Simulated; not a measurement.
**How far PBE and PBEsol part for Ag, uniaxial strain ε_xx = +0.99 %**

Consider Ag in the fcc (Cu type) structure (space group Fm-3m, No. 225; a = 4.1483 Å; relaxed with 0.1 eV smearing). Axes: x, y, z lie along the cube axes.

(Cell as relaxed with PBE.)

Levels (PAW): PBE (420 eV, no spin-orbit coupling); PBEsol (420 eV, no SOC).

Each level relaxes its own structure.

| base | PBE | PBEsol |
|---|---|---|
| volume per atom | 17.85 Å³ | 16.65 Å³ |
| lattice parameter a | 414.8 pm | 405.4 pm |
| band gap | zero | zero |

Perturbation: uniaxial strain ε_xx = +0.99 %, all other strain components held at zero, atoms relaxed at fixed cell.

| quantity | PBE | PBEsol |
|---|---|---|
| stress (xx, yy, zz, yz, xz, xy; compression positive) | (-1.1, -0.8, -0.8, 0.0, 0.0, 0.0) GPa | ? |
| energy relative to the base (free energy F) | +0.6 meV/atom | ? |
| shortest interatomic distance | 293.3 pm | ? |

**Question.** Given the PBE results, estimate those of PBEsol.

**Answer.** 
- stress (xx, yy, zz, yz, xz, xy; compression positive), PBEsol: (-1.4, -1.0, -1.0, 0.0, 0.0, 0.0) GPa
- energy relative to the base (free energy F), PBEsol: +0.7 meV/atom
- shortest interatomic distance, PBEsol: 286.6 pm

PBE's shortest interatomic distance lies 6.7 pm above PBEsol's (2.3 %). Neither level is exact; PBEsol is the comparison here, not a measurement.

No phonon test of stability was made.
